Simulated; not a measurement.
Functionals compared on a slab of composition Ru (10 atoms a cell, 10.0 Å from the lowest to the highest atom), built from the crystal Ru of space group 194, at the in-plane lattice given, in the program (plane waves, PAW). The structure was relaxed with PBE; the other rows are single points on it. Cutoff 420 eV (500 eV for r2SCAN).

End structure:

```xyz
10
Lattice="2.7078 0.0000 0.0000 0.0000 4.2681 0.0000 0.0000 0.0000 27.5000" Properties=species:S:1:pos:R:3 pbc="T T T"
Ru     0.0000     1.0670     8.0561
Ru     1.3539     3.2011     8.7555
Ru     1.3539     1.0670    10.3106
Ru     0.0000     3.2011    11.0988
Ru     2.7078     1.0670    12.6900
Ru     1.3539     3.2011    13.4719
Ru     1.3539     1.0670    15.0631
Ru     0.0000     3.2011    15.8512
Ru     2.7078     1.0670    17.4063
Ru     1.3539     3.2011    18.1057
```

Set-up: 10 atoms; mesh 11x7x1; 0.1 eV smearing; dipole correction on; all atoms relaxed; held to the start's symmetry, so lower structures may exist; no spin, no spin-orbit, no U.

| functional | work function of the top face (eV) | rough cost of the single point |
|---|---|---|
| PBE | 4.80 | – |
| r2SCAN | … | roughly 4 core-minutes |

Question: What belongs in the gaps?

Answer: 
- r2SCAN, work function of the top face (eV): 4.79

The program is a first-principles code.
